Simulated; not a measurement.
Start of a relaxation of rutile IrO2 (1 0 0) on zinc-blende BN (1 1 0) (film strained to the substrate, started from cuts of the bulks and a machine-learned relaxation; slabs B36N36 and Ir8O16, which can lie off the formulas), prepared with a machine-learned potential:

```xyz
96
Lattice="6.2784 0.0000 -0.0294 0.0000 4.4395 0.0182 -0.1194 1.2146 25.9000" Properties=species:S:1:pos:R:3 pbc="T T T"
B      0.4378     4.1164     2.1237
B      2.5776     2.6363     2.0473
B      4.6491     1.1677     2.0613
B      0.5386     2.0588     1.0291
B      2.6748     0.5346     1.0059
B      4.6698     3.4793     0.7722
B      4.6637     1.1284     4.6438
B      0.4754     4.0882     4.6904
B      2.5779     2.6056     4.6439
B      4.6500     3.3666     3.3467
B      0.4772     1.8946     3.4154
B      2.5776     0.3991     3.3807
B      2.5955     2.5901     7.2179
B      4.6883     1.1104     7.2041
B      0.5017     4.0711     7.2434
B      2.5854     0.3799     5.9306
B      4.6734     3.3388     5.9277
B      0.4928     1.8624     5.9555
B      0.5290     4.0515     9.8015
B      2.6174     2.5696     9.7887
B      4.7147     1.0935     9.7625
B      0.5156     1.8418     8.5159
B      2.6081     0.3606     8.4938
B      4.6985     3.3208     8.4909
B      4.7457     1.0901    12.3059
B      0.5691     4.0318    12.3458
B      2.6442     2.5591    12.3738
B      4.7210     3.3017    11.0439
B      0.5453     1.8181    11.0855
B      2.6316     4.7800    11.0776
B      2.7298     2.6265    14.9578
B      4.8655     1.2280    14.6908
B      0.7047     4.1235    14.7130
B      2.6660     4.7739    13.6691
B      4.7377     3.2939    13.6094
B      0.6022     1.8043    13.6752
N      2.0009     1.8299     0.7188
N      4.0868     0.4253     0.9002
N     -0.0985     3.3416     0.9733
N     -0.0429     1.1551     2.1240
N      2.0244     4.0938     2.1013
N      4.0998     2.6267     2.0782
N     -0.0545     3.3638     3.4468
N      2.0446     1.8798     3.3654
N      4.1389     0.4034     3.3953
N      4.1408     2.6102     4.6533
N     -0.0381     1.1340     4.6888
N      2.0520     4.0891     4.6764
N      4.1539     0.3799     5.9340
N     -0.0345     3.3404     5.9757
N      2.0623     1.8607     5.9390
N      2.0724     4.0702     7.2309
N      4.1635     2.5899     7.2104
N     -0.0196     1.1121     7.2364
N      2.0842     1.8409     8.4994
N      4.1780     0.3614     8.4804
N     -0.0093     3.3213     8.5197
N      0.0060     1.0927     9.7898
N      2.0984     4.0510     9.7823
N      4.1874     2.5718     9.7563
N      0.0187     3.3011    11.0684
N      2.1092     1.8225    11.0625
N      4.2076     4.7868    11.0462
N      4.2140     2.5601    12.2859
N      0.0370     1.0726    12.3551
N      2.1306     4.0353    12.3249
N      4.2503     4.7722    13.6147
N      0.0437     3.2625    13.6330
N      2.1281     1.7960    13.6442
N      2.1180     4.0055    14.8321
N      4.2306     2.5119    14.7611
N      0.0508     0.9807    14.9699
Ir     5.5656     3.5039    19.6509
Ir     2.4019     3.5149    19.6367
Ir     0.7322     1.3798    17.2414
Ir     3.9708     1.3165    17.4168
O      5.4747     2.4506    16.8448
O      2.4197     2.1520    16.3463
O      0.8550     4.5219    20.3828
O      3.9878     4.5144    20.3746
O      0.8520     2.4470    18.9395
O      3.9663     2.5156    19.0027
O      5.5299     4.7186    18.0665
O      2.3569     4.6896    18.0083
Ir     5.6328     3.4756    24.1648
Ir     2.4017     3.5643    24.4190
Ir     0.8975     1.2692    21.9724
Ir     3.9945     1.2768    21.9796
O      5.5822     2.2770    21.2371
O      2.4391     2.2968    21.2483
O      0.8551     4.6072    24.7766
O      4.1498     4.2648    25.2930
O      0.9155     2.4597    23.5731
O      4.0007     2.4103    23.6351
O      5.5772     4.7232    22.6128
O      2.4745     4.6242    22.7159
```

Calculation: PBE (plane waves to 420 eV, PAW). Scalar-relativistic, without spin–orbit coupling; the runs are not spin-polarised. Its k-point mesh 4×6×1, Fermi–Dirac width 0.05 eV.

Held fixed: cell quantities a, b, gamma; free forces relaxed under 0.04 eV/Å.

Task: What does it relax into, and how much energy is released?

Result: The energy falls by 0.884 eV, and the end has space group P1.

```xyz
96
Lattice="6.2781 0.0002 -0.0637 0.0001 4.4394 0.0327 -0.2616 1.2995 25.7219" Properties=species:S:1:pos:R:3 pbc="T T T"
B      0.4118     4.1421     2.0467
B      2.5343     2.6583     1.9992
B      4.5934     1.1887     1.9668
B      0.4458     2.0399     0.9122
B      2.6214     0.5499     0.9550
B      4.6207     3.4981     0.7185
B      4.6246     1.1513     4.5651
B      0.4360     4.1112     4.6316
B      2.5366     2.6317     4.5881
B      4.6081     3.3849     3.2898
B      0.4237     1.9112     3.3373
B      2.5352     0.4222     3.3148
B      2.5595     2.6126     7.1566
B      4.6516     1.1326     7.1284
B      0.4660     4.0923     7.1931
B      2.5478     0.4024     5.8615
B      4.6374     3.3621     5.8607
B      0.4531     1.8836     5.8941
B      0.4947     4.0731     9.7542
B      2.5846     2.5933     9.7225
B      4.6781     1.1148     9.6904
B      0.4803     1.8633     8.4588
B      2.5723     0.3829     8.4228
B      4.6641     3.3429     8.4237
B      4.7018     1.1040    12.2447
B      0.5346     4.0549    12.3009
B      2.6078     2.5775    12.2951
B      4.6873     3.3232    10.9851
B      0.5103     1.8437    11.0273
B      2.5978     4.8025    11.0191
B      2.6725     2.6516    14.8701
B      4.7806     1.2007    14.6569
B      0.6702     4.1482    14.6610
B      2.6194     4.8013    13.6187
B      4.7163     3.3139    13.5707
B      0.5618     1.8325    13.6165
N      1.9308     1.8142     0.6512
N      4.0339     0.4386     0.7728
N     -0.1429     3.3721     0.8957
N     -0.1134     1.1656     2.0291
N      1.9783     4.1066     2.0208
N      4.0614     2.6481     1.9964
N     -0.0960     3.3852     3.3634
N      1.9946     1.8968     3.2911
N      4.0925     0.4254     3.2966
N      4.1002     2.6311     4.5776
N     -0.0825     1.1528     4.6121
N      2.0091     4.1095     4.6084
N      4.1158     0.4026     5.8498
N     -0.0703     3.3626     5.9146
N      2.0225     1.8817     5.8713
N      2.0358     4.0921     7.1731
N      4.1281     2.6123     7.1423
N     -0.0565     1.1329     7.1770
N      2.0486     1.8626     8.4392
N      4.1422     0.3834     8.4097
N     -0.0438     3.3427     8.4754
N     -0.0303     1.1130     9.7445
N      2.0626     4.0732     9.7341
N      4.1546     2.5938     9.7024
N     -0.0175     3.3216    11.0403
N      2.0736     1.8430    11.0062
N      4.1690     4.8041    11.0048
N      4.1817     2.5780    12.2536
N     -0.0051     1.0896    12.3244
N      2.0920     4.0578    12.2879
N      4.1915     4.7768    13.5870
N      0.0050     3.2806    13.6282
N      2.0878     1.8213    13.5889
N      2.0859     4.0339    14.8134
N      4.1853     2.5251    14.7240
N     -0.0152     0.9692    14.9643
Ir     5.4657     3.6102    19.4738
Ir     2.3010     3.6087    19.4972
Ir     0.6185     1.4515    17.0694
Ir     3.8297     1.3717    17.2667
O      5.3697     2.5594    16.7462
O      2.3138     2.1143    16.2120
O      0.7574     4.5307    20.3599
O      3.8925     4.5655    20.2955
O      0.7629     2.5888    18.7760
O      3.8666     2.6618    18.7652
O      5.4145     4.9256    18.0187
O      2.2180     4.7891    17.9088
Ir     5.4744     3.5279    24.0241
Ir     2.2675     3.6185    24.2747
Ir     0.7830     1.3705    21.8408
Ir     3.8947     1.3737    21.8147
O      5.4649     2.3317    20.9870
O      2.3395     2.3178    21.0141
O      0.7414     4.7204    24.5754
O      3.9760     4.2760    25.0990
O      0.7644     2.6602    23.3206
O      3.8487     2.5217    23.4264
O      5.4727     4.8445    22.5279
O      2.3742     4.7817    22.5841
```
